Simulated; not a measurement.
Starting geometry of a relaxation of a model of amorphous Zr₂₀O₄₅Nb₂, as a machine-learned potential (CHGNet) left it. It is a model cell: composition and starting density were chosen by hand, and all elements were melted together.

```xyz
67
Lattice="9.5325 0.0000 0.0000 0.0000 9.5325 0.0000 0.0000 0.0000 9.5325" Properties=species:S:1:pos:R:3 pbc="T T T"
Zr     6.1381     7.0840     1.3916
Zr     5.8342     5.9580     5.2769
Zr     0.7732     6.1125     0.9316
Zr     9.1548     1.9732     5.7211
Zr     7.1184     3.5575     3.2160
Zr     3.9315     5.8803     7.8105
Zr     5.7733     2.6336     7.0892
Zr     5.6356     0.7854     0.7996
Zr     8.8962     6.9792     4.1710
Zr     1.0113     8.5578     6.7805
Zr     0.8993     3.5279     2.9408
Zr     8.7172     3.0449     9.5102
Zr     5.4932     9.0353     4.1509
Zr     2.4096     2.4717     8.6183
Zr     6.7615     8.8112     7.3214
Zr     4.4671     4.3327     1.1219
Zr     0.5044     4.8696     6.9857
Zr     2.5754     8.8666     0.1993
Zr     1.6380     9.4792     3.4138
Zr     2.9143     6.5788     3.7131
O      1.3206     3.0406     0.7206
O      5.0828     6.9355     3.3818
O      2.6044     7.5772     7.9122
O      8.6809     9.5311     6.9256
O      9.1337     8.8940     3.2430
O      8.0209     1.1810     0.7323
O      7.2505     2.6445     5.6327
O      8.2971     6.9991     1.9176
O      9.3284     5.1098     8.9321
O      2.3403     4.5400     7.5255
O      5.1464     5.9504     9.4813
O      5.4992     7.2385     7.0121
O      1.1172     0.5569     5.3761
O      6.5861     9.1147     2.3390
O      0.8744     5.6490     3.0819
O      3.6614     6.0612     5.4950
O      2.6494     5.5294     0.5079
O      6.2029     5.0759     1.9543
O      2.1124     7.7183     2.0360
O      7.0907     7.7668     5.0155
O      7.1076     3.2710     8.4674
O      8.8622     2.2811     3.6016
O      3.4843     8.7409     4.0658
O      1.3413     7.6518     4.7226
O      0.6653     3.7531     5.2049
O      4.9022     1.4567     3.6569
O      7.1619     8.3367     9.4428
O      8.6836     4.0323     1.8107
O      5.4565     4.6985     6.8422
O      1.0036     0.3538     1.3987
O      3.1468     4.3453     2.9897
O      3.5309     1.1961     0.4257
O      0.3890     7.9387     9.4814
O      5.8606     0.8869     8.3457
O      4.5431     8.4604     0.8404
O      0.2779     2.7708     7.6451
O      4.2693     3.4149     8.8367
O      1.8790     0.5183     8.0774
O      3.7094     2.4782     6.1764
O      5.3533     4.0457     4.2949
O      9.3820     6.7131     6.3938
O      5.7774     2.6780     1.6719
O      2.2347     1.9856     3.4287
O      7.6804     5.2647     4.3424
O      5.7975     0.4261     5.9315
Nb     3.8468     2.8062     4.3316
Nb     8.7284     8.9742     1.2550
```

Method: PBE, scalar-relativistic without spin-orbit coupling (plane waves to 420 eV, PAW). Sampling: the zone centre alone; Fermi-Dirac width 0.02 eV; no spin polarisation. The cell may change its shape at fixed volume.

Bonds are counted up to Zr-Zr 3.41 Å, Zr-O 3.00 Å, Zr-Nb 3.27 Å, O-O 1.58 Å, O-Nb 2.53 Å, Nb-Nb 3.12 Å. Two cations that share two anions don't count as bonded, nor two that share one unless they lie closer than Zr-Zr 3.32 Å, Zr-Nb 3.18 Å, Nb-Nb 3.04 Å.

Problem. What does the relaxation do?

Solution. The energy falls by 14 meV/atom in 14 steps, and the largest force component goes from 0.72 to 0.022 eV/Å. The run converged. Stress components of up to 0.1 GPa stay. Mean coordination at one set of cut-offs (metal atoms count anions alone where O, N, F or Cl are present): Zr 6.70 to 6.60, O 3.24 to 3.20, Nb 6.00 to 6.00.

Problem. Which 12 atoms move most, and how (Å, apart from the cell's own change and a common shift)?

Solution. 
```
atom     dx     dy     dz
----  -----  -----  -----
O27    0.17  -0.09   0.53
O37   -0.11  -0.01   0.53
O46    0.00  -0.25  -0.30
O41   -0.09   0.20   0.31
Zr6    0.03   0.24  -0.26
Zr5    0.02   0.16  -0.29
Nb66   0.18  -0.16  -0.19
O59    0.22   0.00  -0.21
O30    0.06   0.28  -0.02
Zr7    0.00   0.22   0.18
O24   -0.06  -0.25   0.10
O31   -0.24   0.08  -0.07
```
